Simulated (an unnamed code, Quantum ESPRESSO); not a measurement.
An unnamed-code input for a self-consistent single point of InCuS2 (I-42d, 8 atoms in the cell) (DFT, PBE, plane waves, PAW files):

Unnamed-code input:
```yaml
# InCuS2
crystal:
  lattice:
    - [-2.748055, 2.748055, 5.538607]
    - [2.748055, -2.748055, 5.538607]
    - [2.748055, 2.748055, -5.538607]
  atoms:
    - { symbol: In, position: [0.500000, 0.500000, 0.000000] }
    - { symbol: In, position: [0.250000, 0.750000, 0.500000] }
    - { symbol: Cu, position: [0.750000, 0.250000, 0.500000] }
    - { symbol: Cu, position: [0.000000, 0.000000, 0.000000] }
    - { symbol: S, position: [0.875000, 0.903800, 0.528800] }
    - { symbol: S, position: [0.096200, 0.625000, 0.971200] }
    - { symbol: S, position: [0.375000, 0.346200, 0.471200] }
    - { symbol: S, position: [0.653800, 0.125000, 0.028800] }
kpoints:
  mp_grid: { grid: [5, 5, 5] }
hamiltonian:
  xc: pbe
  pseudopotentials: { paw: { folder: ./paw }, kind: paw }
scf:
  occupations: { method: gaussian, width: 0.0147 Ry }
output:
  forces: true
  eigenvalues: true
  stress: true
```

**Question.** Give the Quantum ESPRESSO input for the same structure, mesh, smearing and functional.

**Answer.** One input that does it (others would too):

```fortran
&CONTROL
 calculation = 'scf'
 outdir = './work'
 pseudo_dir = './'
 verbosity = 'high'
 tprnfor = .true.
 tstress = .true.
/
&SYSTEM
 ibrav = 0
 nat = 8
 ntyp = 3
 ecutwfc = 50
 ecutrho = 300
 occupations = 'smearing'
 smearing = 'gaussian'
 degauss = 0.0147
/
&ELECTRONS
 conv_thr = 1.0d-10
/
ATOMIC_SPECIES
In   114.8180  In.pbe-dn-kjpaw_psl.1.0.0.UPF
Cu    63.5460  Cu.pbe-dn-kjpaw_psl.1.0.0.UPF
S     32.0600  S.pbe-n-kjpaw_psl.1.0.0.UPF
CELL_PARAMETERS {angstrom}
  -2.748055000     2.748055000     5.538607000
   2.748055000    -2.748055000     5.538607000
   2.748055000     2.748055000    -5.538607000
ATOMIC_POSITIONS {crystal}
In    0.500000000    0.500000000    0.000000000
In    0.250000000    0.750000000    0.500000000
Cu    0.750000000    0.250000000    0.500000000
Cu    0.000000000    0.000000000    0.000000000
S     0.875000000    0.903800000    0.528800000
S     0.096200000    0.625000000    0.971200000
S     0.375000000    0.346200000    0.471200000
S     0.653800000    0.125000000    0.028800000
K_POINTS {automatic}
5 5 5  0 0 0
```

Basis settings and potentials, where a program has them, do not carry over. This input uses DFT, PBE, plane waves, PSlibrary PAW (PBE) pseudopotentials. The width in Ry is rounded to four decimals.

The starting cell comes from a database of computed structures (which also holds hypothetical and non-ambient phases and stackings), without a prior relaxation at this level. Its lattice was rescaled by a random factor within 2.5 % of one.
